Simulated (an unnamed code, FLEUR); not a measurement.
A FLEUR input for a self-consistent single point of Ni3Si (P1, 4 atoms in the cell) (DFT, PBE, all-electron FLAPW (FLEUR), scalar-relativistic valence):

Input of the input generator:

```
scf Ni3Si
&input film=f /
6.7967722833 0.0000000000 0.0000000000
0.0000000000 6.7967722833 0.0000000000
0.0000000000 0.0000000000 6.7967722833
1.0
1.0 1.0 1.0

4
14 -0.0004000000 0.0122380000 -0.0082190000
28 0.0060970000 0.4985000000 0.5063370000
28 0.4897710000 -0.0022410000 0.5098840000
28 0.5045320000 0.4915030000 -0.0080020000

&comp jspins=1 /
&kpt div1=7 div2=7 div3=7 /
&end /
```

```xml
<?xml version="1.0" encoding="UTF-8" standalone="no"?>
<fleurInput fleurInputVersion="0.39">
   <comment>
      scf Ni3Si                                                                                           
   </comment>
   <calculationSetup>
      <cutoffs Kmax="4.6" Gmax="18.4" GmaxXC="18.4" numbands="0"/>
      <scfLoop itmax="100" minDistance="0.00001" maxIterBroyd="40" imix="Anderson" alpha="0.05" precondParam="0.0" spinf="2.0"/>
      <coreElectrons ctail="T" frcor="F" kcrel="0" coretail_lmax="0"/>
      <xcFunctional name="pbe" relativisticCorrections="F"/>
      <magnetism jspins="1"/>
      <soc l_soc="F" theta="0.0" phi="0.0" spav="F"/>
      <expertModes spex="0" secvar="F"/>
      <geometryOptimization l_f="T" forcealpha="1.0" forcemix="BFGS" epsdisp="0.00001" epsforce="0.00001"/>
      <ldaU l_linMix="F" mixParam="0.05" spinf="1.0"/>
   </calculationSetup>
   <cell>
      <bzIntegration valenceElectrons="52.0" mode="gauss" fermiSmearingEnergy="0.00999582">
         <kPointListSelection listName="default-1"/>
         <!-- k-points included here -->
         <xi:include xmlns:xi="http://www.w3.org/2001/XInclude" href="kpts.xml"> </xi:include>
      </bzIntegration>
      <!-- symmetry operations included here -->
      <xi:include xmlns:xi="http://www.w3.org/2001/XInclude" href="sym.xml"> </xi:include>
      <bulkLattice scale="1.0">
         <bravaisMatrix>
            <row-1>    6.7967722833000002     0.0000000000000000     0.0000000000000000</row-1>
            <row-2>    0.0000000000000000     6.7967722833000002     0.0000000000000000</row-2>
            <row-3>    0.0000000000000000     0.0000000000000000     6.7967722833000002</row-3>
         </bravaisMatrix>
      </bulkLattice>
   </cell>
   <atomSpecies>
      <species name="Silicon (Si)" element="Si" atomicNumber="14">
         <mtSphere radius="1.73" gridPoints="613" logIncrement="0.019"/>
         <atomicCutoffs lmax="8" lnonsphr="6"/>
         <electronConfig flipSpins="F">
            <coreConfig>(1s1/2) (2s1/2) (2p1/2) (2p3/2)</coreConfig>
            <valenceConfig>(3s1/2) (3p1/2) (3p3/2)</valenceConfig>
            <stateOccupation state="(3p1/2)" spinUp="0.3333333333333" spinDown="0.3333333333333"/>
            <stateOccupation state="(3p3/2)" spinUp="0.6666666666667" spinDown="0.6666666666667"/>
         </electronConfig>
         <energyParameters s="3" p="3" d="3" f="4"/>
      </species>
      <species name="Nickel (Ni)" element="Ni" atomicNumber="28">
         <mtSphere radius="2.19" gridPoints="773" logIncrement="0.016"/>
         <atomicCutoffs lmax="8" lnonsphr="6"/>
         <electronConfig flipSpins="F">
            <coreConfig>(1s1/2) (2s1/2) (2p1/2) (2p3/2) (3s1/2)</coreConfig>
            <valenceConfig>(3p1/2) (3p3/2) (4s1/2) (3d3/2) (3d5/2)</valenceConfig>
            <stateOccupation state="(3d3/2)" spinUp="1.6" spinDown="1.6"/>
            <stateOccupation state="(3d5/2)" spinUp="2.4" spinDown="2.4"/>
         </electronConfig>
         <energyParameters s="4" p="4" d="3" f="4"/>
         <lo type="SCLO" l="1" n="3" eDeriv="0"/>
      </species>
   </atomSpecies>
   <atomGroups>
      <atomGroup species="Silicon (Si)">
         <relPos label="                   1">-.0004000000 .0122380000 -.0082190000</relPos>
         <force calculate="T" relaxXYZ="TTT"/>
      </atomGroup>
      <atomGroup species="Nickel (Ni)">
         <relPos label="                   2">.0060970000 .4985000000 -.4936630000</relPos>
         <force calculate="T" relaxXYZ="TTT"/>
      </atomGroup>
      <atomGroup species="Nickel (Ni)">
         <relPos label="                   3">.4897710000 -.0022410000 -.4901160000</relPos>
         <force calculate="T" relaxXYZ="TTT"/>
      </atomGroup>
      <atomGroup species="Nickel (Ni)">
         <relPos label="                   4">-.4954680000 .4915030000 -.0080020000</relPos>
         <force calculate="T" relaxXYZ="TTT"/>
      </atomGroup>
   </atomGroups>
   <output dos="F" band="F" slice="F">
      <checks vchk="F" cdinf="F"/>
      <bandDOS minEnergy="-.5*Htr" maxEnergy="0.5*Htr" sigma="0.015" storeEVData="T"/>
      <vacuumDOS vacdos="F" integ="F" star="F" nstars="0" locx1="0.0" locy1="0.0" locx2="0.0" locy2="0.0" nstm="0" tworkf="0.0"/>
      <unfoldingBand unfoldBand="F" supercellX="1" supercellY="1" supercellZ="1"/>
      <plotting iplot="0" polar="F">
         <plot TwoD="T" vec1="  1.0  0.0  0.0" vec2="  0.0  1.0  0.0" vec3="  0.0  0.0  1.0" zero="  0.0  0.0  0.0" file="plot"/>
      </plotting>
      <chargeDensitySlicing numkpt="0" minEigenval="0.0" maxEigenval="0.0" nnne="0" pallst="F"/>
      <specialOutput eonly="F"/>
      <magneticCircularDichroism mcd="F" energyLo="-10.0" energyUp="0.0"/>
   </output>
  <!-- We include the file relax.xml here to enable relaxations (see documentation) -->
  <xi:include xmlns:xi="http://www.w3.org/2001/XInclude" href="relax.xml"> <xi:fallback/> </xi:include>
</fleurInput>
```

Q: Translate this input to the unnamed code.

A: One input that does it (others would too):

Unnamed-code input:
```yaml
crystal:
  lattice:
    - [3.59669700, 0.00000000, 0.00000000]
    - [0.00000000, 3.59669700, 0.00000000]
    - [0.00000000, 0.00000000, 3.59669700]
  atoms:
    - { symbol: Si, position: [-0.00040000, 0.01223800, -0.00821900] }
    - { symbol: Ni, position: [0.00609700, 0.49850000, 0.50633700] }
    - { symbol: Ni, position: [0.48977100, -0.00224100, 0.50988400] }
    - { symbol: Ni, position: [0.50453200, 0.49150300, -0.00800200] }
basis:
  ecutwfc: 420.0 eV
kpoints:
  mp_grid: { grid: [7, 7, 7] }
hamiltonian:
  xc: pbe
  pseudopotentials: { kind: paw }
scf:
  occupations: { method: gaussian, width: 0.272 eV }
output:
  forces: true
  eigenvalues: true
  stress: true
```

Basis, cutoffs, solver keys and any potentials are the target program's own. This input uses DFT, PBE, plane waves, default PAW files.

The starting cell has typed, rounded lattice constants, without a prior relaxation at this level. Its lattice was rescaled by a random factor within 2.5 % of one. For this run, on top of that: atoms moved at random.
